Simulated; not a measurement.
# A computed series for PtTe2: thickness series

Start from PtTe$_{2}$ (space group P-3m1, No. 164; layered).

```cif
data_PtTe2
_chemical_formula_sum 'Te2 Pt1'
_space_group_name_H-M_alt 'P-3m1'
_space_group_IT_number 164
_space_group_name_Hall '-P 3 2"'
_cell_length_a 4.05231
_cell_length_b 4.05231
_cell_length_c 5.09639
_cell_angle_alpha 90.000
_cell_angle_beta 90.000
_cell_angle_gamma 120.000
loop_
_atom_site_label
_atom_site_type_symbol
_atom_site_symmetry_multiplicity
_atom_site_Wyckoff_symbol
_atom_site_fract_x
_atom_site_fract_y
_atom_site_fract_z
_atom_site_occupancy
Te1 Te 2 d 0.33333 0.66667 0.26693 1
Pt1 Pt 1 a 0.00000 0.00000 0.00000 1
```

Free-standing slabs (3 atom(s) a layer) normal to the stacking axis with 15 Å of vacuum; in-plane cell relaxed.

Computed with PBE-D3(BJ) (PAW; 420 eV plane waves; scalar-relativistic without spin-orbit coupling).

Notes on the quantities. excess energy per area of both faces: slab less bulk energy over the cell's area: twice a surface energy; uncertain by up to 0.1 J/m².

| case | band gap | thickness between the outermost nuclei | excess energy per area of both faces |
|---|---|---|---|
| base | zero | – | – |
| 1 layer | ? | 2.82 Å | ? |
| 2 layers | zero | 7.97 Å | 0.9 J/m² |
| 3 layers | zero | 13.07 Å | 0.9 J/m² |

**Question.** Fill in the withheld entries from the trend.

**Answer.** 
- 1 layer, band gap: 0.66 eV
- 1 layer, excess energy per area of both faces: 0.81 J/m²

Slab and bulk use different k-meshes, which limits the precision of the excess energy. Spin-orbit coupling, missing from the scalar runs, can matter with Pt and Te. Stability against distortions was not tested. All final runs are without spin polarisation.
